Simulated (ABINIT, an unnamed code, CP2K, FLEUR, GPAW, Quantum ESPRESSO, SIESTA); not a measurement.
# Code comparison for Si₂W (P1, 3 atoms in the cell)

Self-consistent single point.

```xyz
3
Lattice="-1.6074 1.6074 3.9010 1.6074 -1.6074 3.9010 1.6074 1.6074 -3.9010" Properties=species:S:1:pos:R:3 pbc="T T T"
Si     0.0125    -0.0053     2.6159
Si    -0.0107    -0.0016     5.1995
W     -0.0018     0.0069    -0.0133
```

All programs got the same cell, k-point mesh and kind of occupations (in the unnamed code's words: kpoints.mp_grid.grid = 7 7 9; scf.occupations.method = fermi_dirac; scf.occupations.width = 0.0073 Ry); potentials, basis and cutoffs are each program's usual ones.

```json
[
 {"code": "Quantum ESPRESSO", "model": "PBE, GBRV 1.5 ultrasoft (PBE) pseudopotentials", "pressure (GPa)": "2.75", "largest force (eV/Å)": "0.328", "k-points": "807", "cutoff": "40 Ry"},
 {"code": "ABINIT", "model": "PBE, PAW (JTH v2.0 PBE PAW)", "pressure (GPa)": "4.06", "largest force (eV/Å)": "0.329", "k-points": "221", "cutoff": "20 Ha"},
 {"code": "CP2K", "model": "PBE, GPW, DZVP-MOLOPT-SR-GTH basis, GTH-PBE potentials (GTH_POTENTIALS)", "pressure (GPa)": "3.82", "largest force (eV/Å)": "0.319", "k-points": "221", "cutoff": "grid 500 Ry"},
 {"code": "FLEUR", "model": "PBE, all-electron FLAPW (FLEUR), scalar-relativistic valence", "pressure (GPa)": "–", "largest force (eV/Å)": "0.337", "k-points": "221", "cutoff": "Kmax 3.5 1/bohr"},
 {"code": "GPAW", "model": "PBE, GPAW PAW datasets PBE (gpaw-data 1.0.1)", "pressure (GPa)": "4.90", "largest force (eV/Å)": "0.332", "k-points": "221", "cutoff": "600 eV"},
 {"code": "unnamed code", "model": "PBE, PAW files", "pressure (GPa)": "4.18", "largest force (eV/Å)": "0.328", "k-points": "221", "cutoff": "30.9 Ry"},
 {"code": "SIESTA", "model": "GGA PBE, numerical atomic orbitals DZP, PseudoDojo PBE standard norm-conserving potentials (rewritten from UPF to PSML)", "pressure (GPa)": "6.39", "largest force (eV/Å)": "0.321", "k-points": "221", "cutoff": "grid 350 Ry"}
]
```

Size of the force on each atom (eV/Å): Sizes of forces hide their directions.

| code | Si1 | Si2 | W3 |
|---|---|---|---|
| Quantum ESPRESSO | 0.250 | 0.179 | 0.328 |
| ABINIT | 0.249 | 0.179 | 0.329 |
| CP2K | 0.239 | 0.180 | 0.319 |
| FLEUR | 0.252 | 0.184 | 0.337 |
| GPAW | 0.258 | 0.176 | 0.332 |
| unnamed code | 0.247 | 0.180 | 0.328 |
| SIESTA | 0.265 | 0.162 | 0.321 |

A dash marks a value that a program does not give, or that is left out as unsure.

The spread over the programs that give each value: pressure within 3.64 GPa; largest force within 0.018 eV/Å.

The starting cell comes from a database of computed structures (which also holds hypothetical and non-ambient phases and stackings), without a prior relaxation at this level. Its atoms were displaced at random from the sites of space group no. 139. On the unnamed code's run: Spin-orbit coupling is off. Spin polarisation is off. In the base run, with a pressure of about 4 GPa the cell is away from its equilibrium volume at this level.

Task: Why do the programs differ, and what cannot be compared?

Result: Differences of this kind can come from the potentials, where these differ, and from what each basis and cutoff leave unconverged. The zero of total energies and Fermi levels follows the potentials and each program's conventions, so they are not compared here. CP2K and SIESTA use small atom-centred bases, whose incompleteness enters pressures, forces and empty levels differently from a plane-wave cutoff. FLEUR treats all electrons, but the usual bases taken here (sphere radii, linearisation, local orbitals, empty states) were not tested for convergence, so the values are no reference for the others. The unnamed code's pressure is given at a fixed set of plane waves, as the other plane-wave codes print theirs; with its correction for the finite basis it is 4.22 GPa. The unnamed code's smearing width was typed in Ry to four decimals, so it matches the others to a few per cent. Six programs use 221 k-points, which is the full mesh of 441 halved by time reversal. Quantum ESPRESSO uses 807, more than the full mesh holds, so its sampling is not the same as the others', and part of its difference can come from that. In the pressure, Quantum ESPRESSO (by 1.37) and SIESTA (by 2.27) lie more than 1 GPa from the median of the plane-wave programs.

Left out of this page: Elk (not drawn, or without a comparable value).

The unnamed code is a program for electronic structure.

Keys are those of the unnamed code.
